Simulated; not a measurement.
Base system: K3Sb (space group P6_3/mmc, No. 194).

```
CELL_PARAMETERS angstrom
      6.01479     0.00000     0.00000
     -3.00740     5.20897     0.00000
      0.00000     0.00000    10.67683
ATOMIC_POSITIONS crystal
  Sb 0.33333 0.66667 0.25000
  Sb 0.66667 0.33333 0.75000
  K  0.00000 0.00000 0.25000
  K  0.00000 0.00000 0.75000
  K  0.33333 0.66667 0.58169
  K  0.66667 0.33333 0.08169
  K  0.33333 0.66667 0.91831
  K  0.66667 0.33333 0.41831
```

Cartesian axes are those of the cell as printed.

Method: PBEsol (PAW, no spin-orbit coupling).

For the base:

- Pressure = 0.00 GPa
- Shortest interatomic distance = 347.3 pm

Now apply this change: uniaxial strain ε_xx = +3.00 %, all other strain components held at zero, atoms relaxed at fixed cell.

Problem. Estimate the effect on the pressure and shortest interatomic distance.

Solution. The pressure (mean of the normal stresses, compression positive) goes from zero to -0.35 GPa; the shortest interatomic distance grows by 2.3 pm to 349.6 pm.

No phonon test of stability was made.
